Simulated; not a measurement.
These are PBE (plane waves to 420 eV, PAW) values and carry that method's errors.

Plane-averaged electrostatic potential energy along the normal, in eV from the Fermi level, for N on the 1x1 (111) surface of fcc Pt, one in a 2x1 cell, started at the site 'bridge Pt-Pt (span 2.8 Å)':

(z (Å), V (eV)): (5.20, 5.70); (5.49, 5.70); (5.78, 5.69); (6.07, 5.69); (6.36, 5.69); (6.64, 5.68); (6.93, 5.65); (7.22, 5.60); (7.51, 5.48); (7.80, 5.19); (8.09, 4.55); (8.38, 3.06); (8.67, -0.70); (8.96, -9.43); (9.24, -18.80); (9.53, -23.28); (9.82, -20.44); (10.11, -11.95); (10.40, -2.95); (10.69, 0.27); (10.98, -2.08); (11.27, -10.46); (11.56, -19.46); (11.84, -23.54); (12.13, -20.49); (12.42, -11.99); (12.71, -3.11); (13.00, 0.01); (13.29, -2.41); (13.58, -10.75); (13.87, -19.60); (14.16, -23.50); (14.44, -20.29); (14.73, -11.71); (15.02, -2.90); (15.31, 0.35); (15.60, -1.43); (15.89, -9.08); (16.18, -18.59); (16.47, -23.82); (16.76, -22.33); (17.04, -15.62); (17.33, -8.55); (17.62, -4.32); (17.91, -0.68); (18.20, 3.21); (18.49, 5.19); (18.78, 5.78); (19.07, 6.01); (19.36, 6.09); (19.64, 6.12); (19.93, 6.13); (20.22, 6.13); (20.51, 6.14); (20.80, 6.14); (21.09, 6.14); (21.38, 6.14); (21.67, 6.14); (21.96, 6.14)

Slab: 9 atoms, 6.9 Å thick at the start under the adsorbate (thin: gaps and levels are the slab's own); k 6x12x1, smearing 0.1 eV, dipole-corrected; 4 atoms held, the rest relaxed; start symmetry kept, larger cells not searched; no spin, no spin-orbit, no U, no dispersion correction. At the end it is bonded to 3 Pt. In PBE it is, or lies within 0.03 eV of, the lowest of the starts that converged.

Task: The surface cell has an area of 13.65 Å². What dipole along the normal does the step between the two vacuum levels imply?

Result: the top vacuum level lies 0.44 eV above the bottom one; p = −ε₀ A ΔV (ε₀ = 0.005526 e/(V·Å)) gives -0.03 e·Å a cell.
